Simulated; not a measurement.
A computed series for CsPbBr3: response to strain

The reference is CsPbBr3 in the cubic perovskite structure (space group Pm-3m, No. 221; a = 5.8721 Å). Axes: x, y, z lie along the cube axes.

Strains are applied to the cell and any free atomic positions relax; under biaxial strain the out-of-plane vector relaxes too.

Calculations: PBEsol/PAW, no spin-orbit coupling.

Notes on the quantities. energy relative to the base: free energy F; in-plane stress: mean in-plane stress (compression positive).

```json
[
 {"case": "base", "out-of-plane strain": "–", "energy relative to the base": "0 meV/atom", "band gap": "1.43 eV", "in-plane stress": "–"},
 {"case": "biaxial strain +0.60 %, plane normal [001], relaxed out of plane", "out-of-plane strain": "-0.15 %", "energy relative to the base": "+0.5 meV/atom", "band gap": "1.46 eV", "in-plane stress": "-0.3 GPa"},
 {"case": "biaxial strain +1.20 %, plane normal [001], relaxed out of plane", "out-of-plane strain": "-0.29 %", "energy relative to the base": "[?]", "band gap": "1.48 eV", "in-plane stress": "-0.6 GPa"},
 {"case": "biaxial strain +1.80 %, plane normal [001], relaxed out of plane", "out-of-plane strain": "-0.43 %", "energy relative to the base": "+4.3 meV/atom", "band gap": "1.50 eV", "in-plane stress": "-0.9 GPa"},
 {"case": "biaxial strain +2.40 %, plane normal [001], relaxed out of plane", "out-of-plane strain": "-0.57 %", "energy relative to the base": "+7.5 meV/atom", "band gap": "1.52 eV", "in-plane stress": "-1.2 GPa"},
 {"case": "biaxial strain +3.00 %, plane normal [001], relaxed out of plane", "out-of-plane strain": "[?]", "energy relative to the base": "[?]", "band gap": "1.54 eV", "in-plane stress": "-1.4 GPa"}
]
```

**Question.** Fill in the withheld entries from the trend.

**Answer.** 
- biaxial strain +1.20 %, plane normal [001], relaxed out of plane, energy relative to the base: +2.0 meV/atom
- biaxial strain +3.00 %, plane normal [001], relaxed out of plane, out-of-plane strain: -0.71 %
- biaxial strain +3.00 %, plane normal [001], relaxed out of plane, energy relative to the base: +11 meV/atom

Spin-orbit coupling, missing from the scalar runs, can matter with Pb. Whether these cells are dynamically stable was not tested. Many cubic perovskites are stable only at high temperature; tilts and polar distortions were not tested. This is not the structure that CsPbBr3 has at room temperature and ambient pressure.
